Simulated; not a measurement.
Take HfS$_{2}$ in the CdI2 type structure (space group P-3m1, No. 164; a = 3.606 Å, c = 5.768 Å; layered, stacked along the Cartesian z axis) as the base. Axes: x lies along a and z along c of the hexagonal cell.

Calculations: PBE-D3(BJ), without spin-orbit coupling.

Perturbation: uniaxial strain ε_xx = −2.00 %, all other strain components held at zero; the atoms relax in the strained cell.

### Question
Predict the stress tensor and what it implies for the stiffness.

### Answer
Stress of the strained cell less that of the base (GPa, compression positive):
```
   3.07    0.00    0.00
   0.00    0.53   -0.09
   0.00   -0.09    0.17
```

Then −Δσ_ii/ε with ε = -0.0200 gives secant stiffness values (nonlinear terms included at this strain): C11 ≈ 153 GPa and C12 ≈ 26 GPa.

As a check, the harmonic strain energy −½ V₀ Δσ:ε is 4.1 meV/atom; the computed energy rise is 4.1 meV/atom.

No phonon test of stability was made.
